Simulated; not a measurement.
A stack in vacuum: MoSe2 (3×3) on SnS2 (√7×√7), twisted by 199.1° (SnS2 octahedral (1T); MoSe2 trigonal-prismatic (1H); layers strained to one cell).

These are PBE+D3(BJ) (plane waves to 420 eV, PAW) values and carry that method's errors. Spin–orbit coupling is left out; the runs are not spin-polarised. Its k-point mesh 4×4×1, Fermi–Dirac width 0.01 eV. A dipole correction is on.

Problem. Predict its spacing, binding, gap and band alignment.

Solution. 
```
Property                                                                                                          Result
---------------------------------------------------------------------------------------------------  -------------------
gap between facing atomic planes                                                                                  3.26 Å
step of the vacuum level across the stack (top less bottom)                                                     -0.11 eV
in-plane strain of MoSe2 against the same sheet relaxed alone                                                     -1.5 %
interaction energy of the frozen layers                                                                     -21.3 meV/Å²
interaction energy without the D3 term at this geometry                                                      +4.3 meV/Å²
PBE gap over the mesh and listed points off it                                                                   0.11 eV
valence and conduction edges under the vacuum level of the lower face                                   5.33 and 5.22 eV
valence and conduction offsets, upper less lower, from the shift of the potential inside the sheets   +1.48 and +1.39 eV
pair of offsets from the separate layers' vacuum levels                                               +1.59 and +1.49 eV
alignment                                                                                            type II (staggered)
```
